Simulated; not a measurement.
InP (I-4m2), PBE with spin-orbit coupling, rigid bands: Condition of this run: biaxial stress in (001) of 2 GPa (compression positive) (the target of the relaxation). band gap 0.67 eV, N_c = 4.24e17 cm⁻³ and N_v = 1.03e19 cm⁻³ at 300 K, conductivity masses along x (a = (0.00, 2.88, 3.01) Å; b = (2.88, 0.00, 3.01) Å; c = (2.88, 2.88, 0.00) Å) of 0.0673 mₑ (electrons) and 0.379 mₑ (holes). Take k_BT = 0.02585 eV.

**Question.** What thermal injection velocity √(2k_BT/πm) limits a ballistic channel along the direction named?

**Answer.** 2.07e7 cm/s for electrons and 8.74e6 cm/s for holes, a ratio of √(m_h/m_e) = 2.37, for dilute carriers.

**Question.** Find the intrinsic carrier density and the intrinsic Fermi level.

**Answer.** n_i = √(N_c N_v) exp(−E_g/2k_BT) = 2.09e18 × exp(−12.96) = 4.9e12 cm⁻³. The level lies (k_BT/2) ln(N_v/N_c) = 41 meV from mid-gap (positive towards the conduction band). Each 0.1 eV added to the gap lowers n_i by a factor of 6.9.

Rigid, parabolic bands with the computed gap; masses take one relaxation time for all states. Geometry: cell and atoms relaxed with PBEsol.
